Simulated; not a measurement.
## Rock-salt LuN

Computed with PBEsol-D3(BJ) (plane waves, PAW).

Numerical settings: plane-wave cutoff 520 eV, 20×20×20 k mesh, Fermi–Dirac smearing 0.05 eV, scalar-relativistic PAW data made under PBE.

Cell: relaxed at this level.

```yaml
equilibrium_volume_per_atom: 12.69 Å³/atom
bulk_modulus: 193 GPa
band_gap: zero (no gap)
lattice_parameter_a: 4.665 Å
pressure derivative B′ of the bulk modulus: 4.0
```

Note: the volume lies 6 % below that of the published cell.

Spin–orbit coupling is not included; it can open a gap where bands touch, and shift volumes and moduli.

Static lattice: no zero-point or thermal effects.

It cost around 2.6 core-minutes (rough) of CPU time.

The program is a first-principles code.
